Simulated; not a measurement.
## LaB6 under a change: La interstitial (started 2.08 Å from the nearest host atom), symmetric start

Base system: a 14-atom supercell of LaB₆ (space group Pm-3m, No. 221; a = 4.153 Å) at its relaxed geometry.

Now apply this change: one La atom is added midway between two neighbouring La atoms, starting 2.08 Å from each, atoms relaxed at fixed cell.

Method: r2SCAN (PAW, no SOC). Γ-centred 8×8×8 mesh, Fermi–Dirac width 0.05 eV.

| quantity | base | changed | shift |
|---|---|---|---|
| pressure | 0.0 GPa | 47.9 GPa | +47.9 GPa |
| largest displacement of a host atom from its site in the perfect cell | – | 0.57 Å | – |
| final site of the added atom | – | 24 B at 2.36–3.85 Å, and two La within that range | – |

In so small a cell the defect repeats every few ångströms: this is an ordered compound, not a dilute defect. The defect started on the symmetric site and kept its symmetry, so it may sit on a saddle. The final runs are not spin-polarised. The changed cell (LaB4 overall) has an odd number of electrons. The defect cell is not spin-polarised.
